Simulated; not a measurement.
Base system: SnSe in the GeS type structure (space group Pnma, No. 62; layered, stacked along the Cartesian x axis).

```cif
data_Se4Sn4
_chemical_formula_sum 'Sn4 Se4'
_space_group_name_H-M_alt 'Pnma'
_space_group_IT_number 62
_space_group_name_Hall '-P 2ac 2n'
_cell_length_a 11.49319
_cell_length_b 4.16897
_cell_length_c 4.38450
_cell_angle_alpha 90.000
_cell_angle_beta 90.000
_cell_angle_gamma 90.000
loop_
_atom_site_label
_atom_site_type_symbol
_atom_site_symmetry_multiplicity
_atom_site_Wyckoff_symbol
_atom_site_fract_x
_atom_site_fract_y
_atom_site_fract_z
_atom_site_occupancy
Sn1 Sn 4 c 0.11788 0.25000 0.09486 1
Se1 Se 4 c 0.35696 0.25000 0.02254 1
```

Computed with an electronic-structure code, PBE-D3(BJ), PAW, cutoff 420 eV, no SOC.

Base values:

```
Quantity                        Result
-----------------------------  -------
Shortest interatomic distance  2.766 Å
```

It is then changed as follows: a free-standing slab of 1 layer (2 atoms, 2 a layer) is cut normal to the stacking axis, with 15 Å of vacuum and the in-plane cell relaxed.

Q: How does this affect the excess energy per area of both faces and shortest interatomic distance?

A: The excess energy per area of both faces (slab less bulk energy over the cell's area: twice a surface energy) comes out as 1.05 J/m²; the shortest interatomic distance goes up by 0.102 Å (2.766 Å → 2.868 Å).

Slab and bulk use different k-meshes, which limits the precision of the excess energy. No phonon test of stability was made. The D3 term's C6 switches between coordination references near this geometry, which can add small steps to energies.
